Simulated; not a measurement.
**InP (6 atoms a cell)**

```yaml
crystal:
  lattice:
    - [4.18026, 0.00000, 0.00000]
    - [-2.09013, 3.62021, 0.00000]
    - [0.00000, 0.00000, 9.39580]
  atoms:
    - { symbol: In, position: [0.00000, 0.49988, 0.66667] }
    - { symbol: In, position: [0.50012, 0.50012, 0.00000] }
    - { symbol: In, position: [0.49988, 0.00000, 0.33333] }
    - { symbol: P, position: [0.00000, 0.49994, 0.16667] }
    - { symbol: P, position: [0.50006, 0.50006, 0.50000] }
    - { symbol: P, position: [0.49994, 0.00000, 0.83333] }
```

Method: PBE, PAW, 420 eV (without spin-orbit coupling). k-mesh 9×9×4 (Γ-centred); smearing 0.05 eV (Fermi–Dirac).

```yaml
volume_per_atom: 23.70 Å³
density: 5.11 g/cm³
band_gap: zero
total_energy: -3176.829 eV/atom (σ→0; compares only within this code and set-up)
```

Each relaxation kept the symmetry of its starting cell; stability was not tested. InP in this structure type is a model phase that may not exist. A zero or small gap at this level can be the functional's error rather than a property of the material.
